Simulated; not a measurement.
Consider Eu in the bcc (W type) structure (space group Im-3m, No. 229; a = 4.4472 Å; ferromagnetic).

All numbers come from r2SCAN (PAW; 500 eV plane waves; scalar-relativistic without spin-orbit coupling).

For the base:

```
Item                Value
---------------  --------
Volume per atom  43.98 Å³
```

Modification: spin polarisation is switched off and the cell is relaxed again, shape included. It leaves bcc for an orthorhombic cell (Fmmm, No. 69), so the changes below include this distortion.

Q: Estimate the effect on the energy relative to the base.

A: The energy rises by 7.64 eV/atom (to 0.01 eV only: unlike meshes or grids).

Q: What does the calculation give for the volume per atom after the change?

A: The volume per atom shrinks by 8.633 Å³, from 43.98 Å³ to 35.34 Å³.

Other magnetic orders, which the real material may have, were not ruled out. The state of the 4f shell was not checked for lower solutions. Whether these cells are dynamically stable was not tested. Spin-polarised in the final run: base; the other runs are not.
